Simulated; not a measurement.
Given:

Host crystal: anatase TiO2, with a band gap (PBE, scalar-relativistic without spin-orbit coupling).

End structure of NH3 on the 1x1 (101) surface of anatase TiO2 (cut with top plane O), one in a 2x1 cell, started at the site 'over Ti at depth 0.9 Å':

```yaml
crystal:
  lattice:
    - [7.59752, 0.00000, 0.00000]
    - [1.89938, 5.20899, 0.00000]
    - [0.00000, 0.00000, 28.50000]
  atoms:
    - { symbol: O, position: [0.14089, 0.43645, 0.33526] }
    - { symbol: O, position: [0.64089, 0.43645, 0.33526] }
    - { symbol: Ti, position: [0.06428, 0.74287, 0.36727] }
    - { symbol: Ti, position: [0.56428, 0.74287, 0.36727] }
    - { symbol: O, position: [0.28898, 0.84409, 0.35911] }
    - { symbol: O, position: [0.78898, 0.84409, 0.35911] }
    - { symbol: O, position: [0.46828, 0.12690, 0.38395] }
    - { symbol: O, position: [0.96828, 0.12690, 0.38395] }
    - { symbol: Ti, position: [0.19890, 0.20438, 0.38398] }
    - { symbol: Ti, position: [0.69890, 0.20438, 0.38398] }
    - { symbol: O, position: [0.11103, 0.55589, 0.41952] }
    - { symbol: O, position: [0.61103, 0.55589, 0.41952] }
    - { symbol: O, position: [0.21927, 0.12291, 0.45736] }
    - { symbol: O, position: [0.71927, 0.12291, 0.45736] }
    - { symbol: Ti, position: [0.13589, 0.45784, 0.48920] }
    - { symbol: Ti, position: [0.63403, 0.46183, 0.48967] }
    - { symbol: O, position: [0.36478, 0.54017, 0.49140] }
    - { symbol: O, position: [0.86461, 0.54215, 0.49065] }
    - { symbol: O, position: [0.04275, 0.83091, 0.50891] }
    - { symbol: O, position: [0.54184, 0.83038, 0.50915] }
    - { symbol: Ti, position: [0.27159, 0.91008, 0.51150] }
    - { symbol: Ti, position: [0.77324, 0.91011, 0.50970] }
    - { symbol: O, position: [0.18636, 0.24958, 0.54239] }
    - { symbol: O, position: [0.68888, 0.25015, 0.54241] }
    - { symbol: O, position: [0.29428, 0.81986, 0.58241] }
    - { symbol: O, position: [0.79498, 0.82016, 0.57963] }
    - { symbol: Ti, position: [0.20870, 0.16717, 0.61462] }
    - { symbol: Ti, position: [0.70657, 0.17323, 0.61449] }
    - { symbol: O, position: [0.43651, 0.25438, 0.61471] }
    - { symbol: O, position: [0.93819, 0.24739, 0.61563] }
    - { symbol: O, position: [0.11336, 0.53472, 0.64019] }
    - { symbol: O, position: [0.62035, 0.53028, 0.64068] }
    - { symbol: Ti, position: [0.34210, 0.62909, 0.63724] }
    - { symbol: Ti, position: [0.84254, 0.63294, 0.63162] }
    - { symbol: O, position: [0.26806, 0.95237, 0.66614] }
    - { symbol: O, position: [0.76167, 0.94060, 0.66416] }
    - { symbol: N, position: [0.37840, 0.45217, 0.71234] }
    - { symbol: H, position: [0.50432, 0.43781, 0.72691] }
    - { symbol: H, position: [0.27422, 0.56037, 0.73397] }
    - { symbol: H, position: [0.37108, 0.27126, 0.71035] }
```

Set-up: 40 atoms, 9.4 Å thick at the start under the adsorbate (thin: gaps and levels are the slab's own); mesh 3x4x1; 0.01 eV smearing; dipole correction on; 14 atoms held, the rest relaxed; no symmetry held; no spin, no spin-orbit, no U, no dispersion correction. At the end it is bonded to Ti. In PBE it is, or lies within 0.03 eV of, the lowest of the starts that converged.

A negative adsorption energy means that the adsorbate is more stable on the surface than in its reference.

Problem. What is the computed highest filled level below the top vacuum level (PBE)?

Solution. 5.52 eV

Problem. Predict the change of the step from the bottom to the top vacuum level, against the clean slab from PBE.

Solution. -1.95 eV

Problem. Estimate the adsorption energy against NH3(g) that PBE returns for this input.

Solution. -0.79 eV

Problem. What is the computed gap of the slab on its k-mesh (PBE)?

Solution. 2.51 eV
